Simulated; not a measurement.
La2O3 (P-3m1), PBEsol with spin-orbit coupling, rigid bands. Band gap 3.76 eV, N_c = 1.95e20 cm⁻³ and N_v = 7.00e20 cm⁻³ at 300 K, conductivity masses along y (a = (3.91, 0.00, 0.00) Å; b = (-1.95, 3.38, 0.00) Å; c = (0.00, 0.00, 6.04) Å) of 2.32 mₑ (electrons) and 3.30 mₑ (holes). Take k_BT = 0.02585 eV.

Task: What thermal injection velocity √(2k_BT/πm) limits a ballistic channel along the direction named?

Result: 3.53e6 cm/s for electrons and 2.96e6 cm/s for holes, a ratio of √(m_h/m_e) = 1.19, for dilute carriers.

Task: Find the intrinsic carrier density and the intrinsic Fermi level.

Result: n_i = √(N_c N_v) exp(−E_g/2k_BT) = 3.69e20 × exp(−72.72) = 9.7e-12 cm⁻³. The level lies (k_BT/2) ln(N_v/N_c) = 17 meV from mid-gap (positive towards the conduction band). Each 0.1 eV added to the gap lowers n_i by a factor of 6.9.

Task: A film of it is 2 nm thick, with its normal along the direction named. Estimate the confinement energies in an infinite well.

Result: ħ²π²/(2m t²) = 0.376 eV·nm²/(m/mₑ × t²) gives 40.5 meV for electrons and 28.5 meV for holes, so the gap would widen to about 3.83 eV. Finite barriers and nonparabolic bands lower this, and with several valleys or bands the heaviest mass along the normal sets the lowest level, not this average.

Rigid bands with the computed gap; masses take one relaxation time for all states.
